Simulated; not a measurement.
Functionals compared on a constructed model of the (111) surface of germanium, full As adlayer on top sites (bottom of the slab: 1 H on 1 bottom site), in the program (plane waves, PAW). The structure was relaxed with PBE; the other rows are single points on it. Cutoff 420 eV (500 eV for r2SCAN).

Set-up: 10 atoms, 14.9 Å thick at the start with caps and adatoms; mesh 8x8x1; 0.025 eV smearing; dipole correction on; 2 atoms held, the rest relaxed; start symmetry kept, larger cells not searched; no spin (in PBE a spin-polarised start ends no clearly lower), no spin-orbit, no U. The slab shows no gap on its mesh. It is one candidate, not shown to be the stable structure of the face. These notes are the PBE run's.

```tsv
functional	work function of the top face (eV)	rough cost of the single point
PBE	5.14	–
r2SCAN	5.34	about 70 core-seconds (a rough figure)
```

The program is a quantum-chemistry and plane-wave code.
